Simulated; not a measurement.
The reference is LaN in the rock salt structure (space group Fm-3m, No. 225; a = 5.250 Å; a model cell; relaxed with 0.1 eV smearing). Axes: x, y, z lie along the cube axes.

The values are results of PBEsol (plane waves to 420 eV, PAW, spin-orbit coupling left out), not measurements.

Now apply this change: uniaxial stress, 5 GPa compression along x; all other stress components relax to zero.

Q: What happens to the energy relative to the base and strain response?

A: The energy grows by 7.3 meV/atom; the strain response (xx, yy, zz) comes out as (−2.66, +0.79, +0.79) %.

Stability under load was not tested beyond the relaxation. The base started in P3_121 and relaxed to Fm-3m at this level. All final runs are without spin polarisation.

The program is a quantum-chemistry and plane-wave code.
